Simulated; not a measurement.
Start of a relaxation of Pb(Se,Te) alloy cell Pb2SeTe (rock salt start), prepared with a machine-learned potential:

```xyz
16
Lattice="0.0000 6.3901 6.3901 6.3919 -0.0001 6.3903 6.3919 6.3903 -0.0001" Properties=species:S:1:pos:R:3 pbc="T T T"
Pb     0.0000    -0.1059    -0.1059
Pb     3.3000     3.1951    -0.0001
Pb     3.3000    -0.0001     3.1951
Pb     6.3919     3.0957     3.0957
Pb     0.0000     3.2945     3.2945
Pb     3.0919     6.3902     3.1950
Pb     3.0919     3.1950     6.3902
Pb     6.3919     6.4961     6.4961
Se     3.1959     3.1951     3.1951
Te     6.3919     6.3902     3.1950
Te     6.3919     3.1950     6.3902
Te     9.5878     6.3901     6.3901
Te     3.1959     6.3901     6.3901
Se     6.3919     9.5853     6.3901
Se     6.3919     6.3901     9.5853
Se     9.5878     9.5852     9.5852
```

Computed with PBE (plane waves to 420 eV, PAW). No spin–orbit coupling. Its k-point mesh 4×4×4, Fermi–Dirac width 0.01 eV.

Held fixed: nothing of the cell; free forces relaxed under 0.03 eV/Å.

Q: What does it relax into, and how much energy is released?

A: The energy falls by 0.046 eV, and the end has space group Imma, which the start had and the run cannot lower.

```xyz
16
Lattice="0.0000 6.3981 6.3981 6.4003 -0.0027 6.4008 6.4003 6.4008 -0.0027" Properties=species:S:1:pos:R:3 pbc="T T T"
Pb     0.0000    -0.0726    -0.0726
Pb     3.2694     3.2004    -0.0014
Pb     3.2694    -0.0014     3.2004
Pb     6.4003     3.1353     3.1353
Pb     0.0000     3.2628     3.2628
Pb     3.1309     6.3994     3.1977
Pb     3.1309     3.1977     6.3994
Pb     6.4003     6.4706     6.4706
Se     3.2001     3.1990     3.1990
Te     6.4003     6.3994     3.1977
Te     6.4003     3.1977     6.3994
Te     9.6004     6.3981     6.3981
Te     3.2001     6.3981     6.3981
Se     6.4003     9.5984     6.3967
Se     6.4003     6.3967     9.5984
Se     9.6004     9.5971     9.5971
```
